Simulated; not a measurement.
# Effect of uniaxial strain ε_zz = −1.00 % on SrO

Base system: SrO in the rock salt structure (space group Fm-3m, No. 225; a = 5.1949 Å). Axes: x, y, z lie along the cube axes.

The change: uniaxial strain ε_zz = −1.00 %, all other strain components held at zero, atoms relaxed at fixed cell.

All numbers come from PBE (plane waves to 420 eV, PAW, no SOC). Γ-centred 11×11×11 mesh, Fermi–Dirac width 0.05 eV.

The volume per atom drops by 0.175 Å³ (17.52 Å³ → 17.35 Å³) and the space group becomes I4/mmm (No. 139) (base: Fm-3m (No. 225)). The shortest interatomic distance falls by 0.026 Å, from 2.597 Å to 2.571 Å and the energy rises by 0.9 meV/atom. The pressure (mean of the normal stresses, compression positive) goes from zero to 0.89 GPa and the band gap drops by 0.05 eV, from 3.33 eV to 3.28 eV. The gap character comes out as indirect, Γ → M and the smallest direct gap falls by 0.02 eV to 3.40 eV. The electron mass remains 1.2 mₑ along k, 0.41 mₑ across (at X) and the valence-band top at Γ (three highest levels, from the VBM) becomes 0.00, -0.03, -0.03 eV (base: 0.00, 0.00, 0.00 eV). The stress (xx, yy, zz, yz, xz, xy; compression positive) amounts to (0.48, 0.48, 1.71, 0.00, 0.00, 0.00) GPa.

Final structure:

```yaml
crystal:
  lattice:
    - [0.00000, 2.59746, 2.57148]
    - [2.59746, 0.00000, 2.57148]
    - [2.59746, 2.59746, 0.00000]
  atoms:
    - { symbol: Sr, position: [0.00000, 0.00000, 0.00000] }
    - { symbol: O, position: [0.50000, 0.50000, 0.50000] }
```

Masses are band curvatures over ±0.01 Å⁻¹ around the edge. Along k means along the line from Γ to the band edge. Whether these cells are dynamically stable was not tested. k-point labels follow each cell's own Brillouin zone.

The program is a quantum-chemistry and plane-wave code.
